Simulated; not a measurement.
rock salt SrTe, (001) cell, strained to PbTe (held in plane at the lattice of PbTe): strain -2.24 and -2.24 % in plane, +0.62 % along the normal after relaxing.

```xyz
4
Lattice="4.6453 0.0000 0.0000 0.0000 4.6453 0.0000 0.0000 0.0000 6.7619" Properties=species:S:1:pos:R:3 pbc="T T T"
Sr     0.0000     0.0000     0.0000
Te     2.3226     2.3226     0.0000
Sr     2.3226     2.3226     3.3809
Te     0.0000     0.0000     3.3809
```

Levels used, each named beside its values: PBE (plane waves to 420 eV, PAW); r2SCAN (plane waves to 500 eV, PAW); PBE with spin-orbit coupling (plane waves to 420 eV, PAW); HSE06 (plane waves to 420 eV, PAW); HSE06 with spin-orbit coupling (plane waves to 420 eV, PAW). Geometries and values that name no level are of the first. Values not marked SOC have no spin–orbit coupling. Its k-point mesh 7×7×5, Fermi–Dirac width 0.01 eV. HSE06 ran on meshes of its own (4×4×3); its edges and gaps are taken over the mesh and over extra points off it, mostly where PBE has its edges.

All levels ran on one geometry.

| level | mesh | gap (eV) | valence edge over the mean potential (eV) | conduction edge (eV) |
|---|---|---|---|---|
| PBE | 7×7×5 | 1.67 | 2.30 | 3.97 |
| r2SCAN | 7×7×5 | 2.07 | 2.07 | 4.14 |
| HSE06 | 4×4×3 | 2.39 | 1.80 | 4.19 |
| PBE+SOC | 7×7×5 | 1.39 | 2.58 | 3.97 |
| HSE06+SOC | 4×4×3 | 2.09 | 2.10 | 4.19 |
